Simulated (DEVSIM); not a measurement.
Structure: Mo/ZrO2/n-Ge capacitor, at 300 K.

```csv
layer (left to right),material,thickness (nm),Nd (cm⁻³)
1,ZrO2,2.30,-
2,Ge,460,1.7e17
```

Metal gate on the left, work function 4.6 eV. Fixed charge at the semiconductor interface 4.7e10 cm⁻² (in units of +e); no interface traps.

The device is made up for the run: typed textbook-type constants, with dimensions and the other settings drawn at random. Values at 300 K.

| parameter | ZrO2 | Ge |
|---|---|---|
| gap (eV) | 5.7 | 0.664 |
| affinity (eV) | 2.6 | 4 |
| permittivity | 25 | 16 |
| Nc (cm⁻³) | - | 1.04e19 |
| Nv (cm⁻³) | - | 6e18 |

Model (solved in DEVSIM): 1D Poisson equation in equilibrium, Boltzmann statistics, complete ionisation; no quantum confinement or tunnelling. Metal contacts follow the ideal Schottky-Mott rule: no Fermi-level pinning, no interface dipoles.

### Question
Tabulate band edges, carrier densities and field at 0.15 V on the gate.

### Answer
Energies count from the Fermi level of the right contact; mesh points crowd at the junctions.

```
x (μm)     Ec (eV)  Ev (eV)  n (cm⁻³)  p (cm⁻³)  field (V/cm)
---------  -------  -------  --------  --------  ------------
0.000        1.850   -3.850     < 1e2     < 1e2        -72000
0.0006329    1.845   -3.855     < 1e2     < 1e2        -72000
0.001265     1.841   -3.859     < 1e2     < 1e2        -72000
0.001888     1.836   -3.864     < 1e2     < 1e2        -72000
0.002768     0.428   -0.236    6.6e11    6.6e14       -110000
0.004033     0.415   -0.249    1.1e12    3.9e14       -100000
0.006106     0.394   -0.270    2.5e12    1.7e14       -100000
0.01158      0.342   -0.322    1.9e13    2.3e13        -90000
0.01905      0.280   -0.384    2.1e14    2.1e12        -75000
0.03186      0.199   -0.465    4.7e15    9.3e10        -51000
0.05385      0.128   -0.536    7.3e16     6.0e9        -17000
0.1118       0.107   -0.557    1.7e17     2.6e9          -150
0.1910       0.106   -0.558    1.7e17     2.6e9           ≈ 0
0.3039       0.106   -0.558    1.7e17     2.6e9           ≈ 0
0.3849       0.106   -0.558    1.7e17     2.6e9           ≈ 0
0.4192       0.106   -0.558    1.7e17     2.6e9           ≈ 0
0.4376       0.106   -0.558    1.7e17     2.6e9           ≈ 0
0.4484       0.106   -0.558    1.7e17     2.6e9           ≈ 0
0.4563       0.106   -0.558    1.7e17     2.6e9           ≈ 0
0.4593       0.106   -0.558    1.7e17     2.6e9           ≈ 0
0.4610       0.106   -0.558    1.7e17     2.6e9           ≈ 0
0.4623       0.106   -0.558    1.7e17     2.6e9           ≈ 0
```
